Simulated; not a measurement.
Output of an unnamed-code run (abridged):

```
WARN basis.ecutwfc = 420 eV, the default
WARN dft: RAYON_NUM_THREADS=1 ignored (pool sized by the plan → 1); use --threads N
Pseudopotentials: kind: paw
Pseudopotential: Cr, paw, valence charge 14
Pseudopotential: O, paw, valence charge 6
Crystal: 10 atoms, lattice volume = 93.003 Å³
Basis set: ecut = 420 eV, 1821 PW (Γ), exchange–correlation on 72×72×72 points (8 copies of the dense FFT grid, shifted against one another)
Bands: 63, of which v1, the nominal top of the filled ones, is band 46 counted from 1 (45 counted from 0)
Symmetry: 12 space group operations
Space group: R-3c (ITA 167), of the structure as read, at distance tolerance 4.5e-5 Å
Magnetic group: BNS 167.103 (UNI 1333), of the structure as read, at distance tolerance 4.5e-5 Å
k-points: 13 of 64
PAW frozen core: Cr, regenerated for the run's functional, and the local potential with it
PAW frozen core: O, regenerated for the run's functional, and the local potential with it
Initial density: superposition of atomic densities (chi_scale 0.1, normalization cell, long waves kept (reshape's long-wave potential 0.00 eV rms))
Starting moments: Σ|m| = 12 μB on 4 of 10 sites
Initial wavefunctions: pseudopotential atomic-orbital guess
Eigensolver: davidson
Functional: x = revpbe(κ = 1.245, μ = 0.2195149727645171), c = pbe(β = 0.06672455060314922)
iter 1 solved again at ethr=2.03e-3 eV; its pass at ethr=3.10e-3 eV (dr2=1.87e0 eV) is discarded
SCF iter   1: F=—  HF=-16940.075427 eV  |F-HF|=—  |Δ(HF+E_count)|=         —  Δρ=5.84e-2 (↑5.84e-2 ↓4.57e-2)  dr2=1.87e0  dr2_m=1.58e0  M=11.932 μB ∫|m|=12.159 μB  β_m=0.30  ethr=2.03e-3  ⟨swp⟩=1.0  Hψ=7113  notcnv=0
Mixer restart at iter 1: flushing history
all-band conjugate gradients solve this SCF's bands
preconditioner: auto → Resta (q_TF=auto, 2.723 Å⁻¹)
spin=Collinear: Resta preconditioning applied to the charge; magnetization (m = ρ↑ − ρ↓) channel mixes plain (no charge-response kernel on spin).
SCF iter   2: F=—  HF=-16940.012997 eV  |F-HF|=—  |Δ(HF+E_count)|=   6.24e-2  Δρ=4.36e-2 (↑4.36e-2 ↓3.29e-2)  dr2=9.26e-1  dr2_m=8.63e-1  M=11.958 μB ∫|m|=12.175 μB  β_m=0.65  ethr=2.03e-3  ⟨swp⟩=2.0  Hψ=2043  notcnv=0
SCF iter   3: F=—  HF=-16940.117937 eV  |F-HF|=—  |Δ(HF+E_count)|=   1.05e-1  Δρ=5.41e-3 (↑5.41e-3 ↓3.79e-3)  dr2=6.60e-2  dr2_m=3.18e-3  M=11.988 μB ∫|m|=12.149 μB  β_m=0.64  ethr=1.01e-3  ⟨swp⟩=2.8  Hψ=3476  notcnv=0  defer=1
SCF iter   4: F=—  HF=-16940.124827 eV  |F-HF|=—  |Δ(HF+E_count)|=   6.89e-3  Δρ=2.55e-3 (↑1.82e-3 ↓2.55e-3)  dr2=1.24e-2  dr2_m=6.86e-4  M=11.989 μB ∫|m|=12.148 μB  β_m=0.82  ethr=7.17e-5  ⟨swp⟩=2.5  Hψ=2893  notcnv=0  defer=1
SCF iter   5: F=—  HF=-16940.133608 eV  |F-HF|=—  |Δ(HF+E_count)|=   8.78e-3  Δρ=7.58e-4 (↑7.58e-4 ↓6.12e-4)  dr2=1.80e-3  dr2_m=6.35e-5  M=11.989 μB ∫|m|=12.136 μB  β_m=0.91  ethr=1.35e-5  ⟨swp⟩=2.0  Hψ=2626  notcnv=0  defer=1
SCF iter   6: F=—  HF=-16940.135228 eV  |F-HF|=—  |Δ(HF+E_count)|=   1.62e-3  Δρ=2.04e-4 (↑2.04e-4 ↓1.92e-4)  dr2=2.12e-4  dr2_m=2.99e-6  M=11.989 μB ∫|m|=12.135 μB  β_m=0.95  ethr=1.96e-6  ⟨swp⟩=2.1  Hψ=2534  notcnv=0  defer=1
SCF iter   7: F=—  HF=-16940.135401 eV  |F-HF|=—  |Δ(HF+E_count)|=   1.73e-4  Δρ=9.92e-5 (↑9.92e-5 ↓5.31e-5)  dr2=1.62e-5  dr2_m=1.49e-6  M=11.989 μB ∫|m|=12.134 μB  β_m=0.98  ethr=2.30e-7  ⟨swp⟩=2.0  Hψ=2434  notcnv=0  defer=1
SCF iter   8: F=—  HF=-16940.135422 eV  |F-HF|=—  |Δ(HF+E_count)|=   2.10e-5  Δρ=3.66e-5 (↑2.31e-5 ↓3.66e-5)  dr2=2.71e-6  dr2_m=7.23e-8  M=11.989 μB ∫|m|=12.135 μB  β_m=0.99  ethr=1.76e-8  ⟨swp⟩=2.0  Hψ=2420  notcnv=0  defer=1
SCF iter   9: F=—  HF=-16940.135424 eV  |F-HF|=—  |Δ(HF+E_count)|=   1.98e-6  Δρ=1.29e-5 (↑1.29e-5 ↓9.12e-6)  dr2=3.64e-7  dr2_m=7.16e-9  M=11.989 μB ∫|m|=12.135 μB  β_m=0.99  ethr=2.94e-9  ⟨swp⟩=2.0  Hψ=2412  notcnv=0  defer=1
SCF iter  10: F=—  HF=-16940.135424 eV  |F-HF|=—  |Δ(HF+E_count)|=   1.78e-7  Δρ=2.76e-6 (↑2.12e-6 ↓2.76e-6)  dr2=1.62e-8  dr2_m=1.96e-10  M=11.989 μB ∫|m|=12.135 μB  β_m=1.00  ethr=3.95e-10  ⟨swp⟩=2.0  Hψ=2260  notcnv=0  defer=1
SCF iter  11: F=-16940.135424 eV  HF=-16940.135424 eV  |F-HF|=3.68e-9  |Δ(HF+E_count)|=   1.26e-8  Δρ=1.47e-6 (↑1.47e-6 ↓9.44e-7)  dr2=4.82e-9  dr2_m=8.16e-11  M=11.989 μB ∫|m|=12.135 μB  ethr=1.76e-11  ⟨swp⟩=2.5  Hψ=4673  notcnv=0
SCF 1 converged in 11 iterations: F = -16940.135424 eV  dr2 = 4.82e-9
WARN: an SCF from antiferromagnetic starting moments (3.00, -3.00, -3.00, 3.00, 0.00, 0.00, 0.00, 0.00, 0.00, 0.00 Bohr magnetons, atom by atom) was not made, …
SCF converged after 11 iterations
Magnetization: 11.9892 μB (51.9946 up, 40.0054 down)
Absolute magnetization: 12.1440 μB (∫|ρ↑−ρ↓|, with the PAW one-centre terms)
Spin contamination: 0.0688 ħ² per cell (⟨S²⟩ above its minimum at these occupations)
Per-site moments (μB) at R_I (Å): [(2.3856200748332146, 0.8000222523718554), (2.385620074833214, 0.8000222523718554), (2.3856200748332155, 0.8000222523718553), (2.3856200748332146, 0.8000222523718552), (0.014249976550527461, 0.8000222523718554), [...]
Free energy (F): -16940.135424 eV
Harris-Foulkes:  -16940.135424 eV  (|F-HF|=3.68e-9)
Internal energy: -16940.128545 eV  (E = F + TS)
E sigma→0 (E₀):  -16940.131985 eV
Entropy (-TS):   -0.006879 eV (-0.688 meV/atom)
Fermi energy:    14.105717 eV
--- Per-component energies (eV) ---
  E_band       = -793.938293
  E_kinetic    = 2221.938367
  E_local      = -7394.121662  (includes V_loc(G=0)·N_el)
  E_nonlocal   = 496.938946
  E_hartree    = 3182.198374
  E_xc         = -892.703882
  E_vxc        = -1135.708643  (∫ρ·V_xc dr)
  E_paw        = -5880.961209  (= ΣΔE_a)
  E_vpaw       = -1347.393793  (= ΣTr[D̂ρ^β])
  E_aug_tail   = 0.008532  (compensation charges beyond the density's cutoff)
  E_ewald      = -8673.187473
  E_core_change = -0.238538  (= ΣΔE_core)
  E_smearing   = -0.006879  (= −TS)
  E_closure    = 0.000000  (closes the sum)
  Σ components = -16940.135424   (vs F -16940.135424, Δ=0.00e0)
--- Forces (eV/Å), atoms counted from 1 ---
  atom   1  Cr    -0.00000000    -0.00000001     0.30334797
  atom   2  Cr     0.00000000     0.00000001    -0.30334797
  atom   3  Cr    -0.00000000     0.00000001    -0.30334797
  atom   4  Cr     0.00000000    -0.00000001     0.30334797
  atom   5  O      0.09036641     0.15651922     0.00000001
  atom   6  O     -0.09036641    -0.15651922    -0.00000001
  atom   7  O     -0.18073283     0.00000000    -0.00000000
  atom   8  O      0.18073283    -0.00000000     0.00000000
  atom   9  O      0.09036641    -0.15651922    -0.00000001
  atom  10  O     -0.09036641     0.15651922     0.00000001
  max |Σ_I F_I| component: 2.78e-17 eV/Å
--- Stress (GPa, compression-positive) ---
       21.845602       0.000000      -0.000000
        0.000000      21.845602       0.000000
       -0.000000       0.000000      21.455193
  P = ⅓ Tr σ = 21.7155 GPa (217.155 kbar)
  The stress holds the Pulay correction. Without it, at fixed plane waves, as pw.x and ABINIT print it: P = 21.2167 GPa
--- Band table (eV; the first three rows and the last of 26) ---
  k-point 0 ↑: bands = ["-59.6834", "-59.6578", "-59.6577", "-59.6364", "-31.1132", "-31.0657", "-31.0657", "-31.0584", "-31.0364", "-31.0364", "-30.9424", "-30.9424", "-30.9310", "-30.9310", "-30.8925", "-30.8843", "-7.2682", "-5.6051", "-5.6051", [...]
  k-point 1 ↑: bands = ["-59.6794", "-59.6618", "-59.6543", "-59.6398", "-31.1082", "-31.0656", "-31.0649", "-31.0565", "-31.0454", "-31.0195", "-30.9551", "-30.9446", "-30.9354", "-30.9275", "-30.8932", "-30.8842", "-6.9977", "-5.7108", "-5.5893", [...]
  k-point 2 ↑: bands = ["-59.6703", "-59.6703", "-59.6474", "-59.6474", "-31.0853", "-31.0853", "-31.0609", "-31.0609", "-31.0286", "-31.0286", "-30.9585", "-30.9585", "-30.9268", "-30.9268", "-30.8905", "-30.8905", "-6.3414", "-6.3414", "-5.5781", [...]
  k-point 12 ↓: bands = ["-56.6618", "-56.6618", "-56.6302", "-56.6302", "-28.1166", "-28.1166", "-28.1043", "-28.1043", "-28.1043", "-28.1043", "-27.9616", "-27.9616", "-27.9616", "-27.9616", "-27.9272", "-27.9272", "-6.3099", "-6.3099", "-5.4224", [...]
```

The structure:

```
CELL_PARAMETERS angstrom
      2.46134     1.42105     4.43162
     -2.46134     1.42105     4.43162
      0.00000    -2.84211     4.43162
ATOMIC_POSITIONS crystal
  Cr 0.34985 0.34985 0.34985
  Cr 0.65015 0.65015 0.65015
  Cr 0.15015 0.15015 0.15015
  Cr 0.84985 0.84985 0.84985
  O  0.55170 0.25000 0.94830
  O  0.44831 0.75000 0.05169
  O  0.94830 0.55170 0.25000
  O  0.05169 0.44831 0.75000
  O  0.25000 0.94830 0.55170
  O  0.75000 0.05169 0.44831
```
Moments meant for the start (each program seeds them in its own way; μB, in the order of the atoms Cr Cr Cr Cr O O O O O O): 3.0 3.0 3.0 3.0 0.0 0.0 0.0 0.0 0.0 0.0.

Task: Write an input that gives this output.

Result: Other spellings and defaults could give the same log, and not every line can be read from it. The input that was run (DFT, revPBE, plane waves, PAW files made with PBE):

Unnamed-code input:
```yaml
crystal:
  lattice:
    - [2.461340, 1.421055, 4.431619]
    - [-2.461340, 1.421055, 4.431619]
    - [0.000000, -2.842111, 4.431619]
  atoms:
    - { symbol: Cr, position: [0.349850, 0.349850, 0.349850], spin: 3.0 }
    - { symbol: Cr, position: [0.650150, 0.650150, 0.650150], spin: 3.0 }
    - { symbol: Cr, position: [0.150150, 0.150150, 0.150150], spin: 3.0 }
    - { symbol: Cr, position: [0.849850, 0.849850, 0.849850], spin: 3.0 }
    - { symbol: O, position: [0.551695, 0.250000, 0.948305] }
    - { symbol: O, position: [0.448305, 0.750000, 0.051695] }
    - { symbol: O, position: [0.948305, 0.551695, 0.250000] }
    - { symbol: O, position: [0.051695, 0.448305, 0.750000] }
    - { symbol: O, position: [0.250000, 0.948305, 0.551695] }
    - { symbol: O, position: [0.750000, 0.051695, 0.448305] }
kpoints:
  mp_grid: { grid: [4, 4, 4] }
hamiltonian:
  xc: revpbe
  pseudopotentials: { paw: { folder: ./paw }, kind: paw }
magnetization:
  spin_polarized: true
scf:
  occupations: { method: fermi_dirac, width: 0.1 }
output:
  forces: true
  eigenvalues: true
  stress: true
```

The starting cell comes from a database of computed structures (which also holds hypothetical and non-ambient phases and stackings), without a prior relaxation at this level. Its lattice was rescaled by a random factor within 2.5 % of one. The magnetic order is the one reached from the typed start; others were not searched systematically. The program warned that, by what it read of turns of the moments, another magnetic order lies lower. With a pressure of about 22 GPa the cell is away from its equilibrium volume at this level. The unnamed code's pressure includes its estimate of the finite-basis (Pulay) stress.

The unnamed code is a program for electronic structure.
